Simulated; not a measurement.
## How the bulk modulus B0 of SiS2 (I-42d, No. 122, 6 atoms in the cell; start COD 1528804; the formula has other measured phases) moves with the method

No measured value is used here.

```
level (code)     value (GPa)  cell (Å³/atom)
---------------  -----------  --------------
LDA            28.5           20.72
PBEsol            …           21.71
r²SCAN         28.5           22.36
```

Question: Some entries are withheld; supply them.

Answer: 
- PBEsol, value (GPa): 25.5

LDA, PBEsol, r²SCAN: the bulk modulus is −V dP/dV from two relaxed cells at ±2 % in volume. LDA, PBEsol, r²SCAN: the relaxation could not lower the start's symmetry, so the cell can be a saddle point above a distorted one. Each level is taken at its own relaxed cell. Cutoffs differ between the levels. The program's density-functional and Hartree–Fock values are scalar-relativistic unless marked +SOC, with PAW data made under PBE.
